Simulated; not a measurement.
Here is the system:

End structure of H on the 1x1 (100) surface of rock-salt YN (cut with top plane N + Y), one in a 2x2 cell, started at the site 'bridge N-Y (span 2.5 Å)':

```yaml
crystal:
  lattice:
    - [6.93821, 0.00000, 0.00000]
    - [0.00000, 6.93821, 0.00000]
    - [0.00000, 0.00000, 26.50000]
  atoms:
    - { symbol: N, position: [0.00000, 0.00000, 0.36517] }
    - { symbol: N, position: [0.00000, 0.50000, 0.36517] }
    - { symbol: N, position: [0.50000, 0.00000, 0.36517] }
    - { symbol: N, position: [0.50000, 0.50000, 0.36517] }
    - { symbol: Y, position: [0.25000, 0.25000, 0.36358] }
    - { symbol: Y, position: [0.25000, 0.75000, 0.36358] }
    - { symbol: Y, position: [0.75000, 0.25000, 0.36358] }
    - { symbol: Y, position: [0.75000, 0.75000, 0.36358] }
    - { symbol: N, position: [0.25000, 0.25000, 0.45255] }
    - { symbol: N, position: [0.25000, 0.75000, 0.45255] }
    - { symbol: N, position: [0.75000, 0.25000, 0.45255] }
    - { symbol: N, position: [0.75000, 0.75000, 0.45255] }
    - { symbol: Y, position: [0.00000, 0.00000, 0.45359] }
    - { symbol: Y, position: [0.00000, 0.50000, 0.45359] }
    - { symbol: Y, position: [0.50000, 0.00000, 0.45359] }
    - { symbol: Y, position: [0.50000, 0.50000, 0.45359] }
    - { symbol: N, position: [0.00134, 0.00134, 0.54839] }
    - { symbol: N, position: [0.00136, 0.49891, 0.54838] }
    - { symbol: N, position: [0.49891, 0.00136, 0.54838] }
    - { symbol: N, position: [0.49889, 0.49889, 0.54839] }
    - { symbol: Y, position: [0.25010, 0.25010, 0.54458] }
    - { symbol: Y, position: [0.25012, 0.75010, 0.54557] }
    - { symbol: Y, position: [0.75010, 0.25012, 0.54557] }
    - { symbol: Y, position: [0.75012, 0.75012, 0.54405] }
    - { symbol: N, position: [0.25020, 0.25020, 0.63993] }
    - { symbol: N, position: [0.25028, 0.75025, 0.63575] }
    - { symbol: N, position: [0.75025, 0.25028, 0.63575] }
    - { symbol: N, position: [0.75020, 0.75020, 0.63474] }
    - { symbol: Y, position: [0.99375, 0.99375, 0.63495] }
    - { symbol: Y, position: [0.99373, 0.50659, 0.63494] }
    - { symbol: Y, position: [0.50659, 0.99373, 0.63494] }
    - { symbol: Y, position: [0.50661, 0.50661, 0.63494] }
    - { symbol: H, position: [0.25022, 0.25022, 0.67927] }
```

Slab: 33 atoms, 7.2 Å thick at the start under the adsorbate (thin: gaps and levels are the slab's own); k 3x3x1, smearing 0.01 eV, dipole-corrected; single point; on the structure that PBE left under its start's symmetry; spin-polarised, no spin-orbit, no U, no dispersion correction. The slab shows no gap on its mesh. The starting moment vanished. The program's check for a lower electronic state was not made. At the end H sits on top of a surface N, bonded to it at 1.04 Å; the nearest Y atoms are 2.78 Å away. In PBE it is, or lies within 0.03 eV of, the lowest of the starts that converged.

A negative adsorption energy means that the adsorbate is more stable on the surface than in its reference.

Problem. Predict the adsorption energy against ½ H2(g) at the same level from r2SCAN, at the PBE geometry and the start's symmetry.

Solution. -6.5 kJ/mol

Problem. Estimate the work function of the top face that r2SCAN, at the PBE geometry and the start's symmetry returns for this input.

Solution. 1.35 eV

Problem. Estimate the change of the step from the bottom to the top vacuum level, against the clean slab that r2SCAN, at the PBE geometry and the start's symmetry returns for this input.

Solution. -0.55 eV
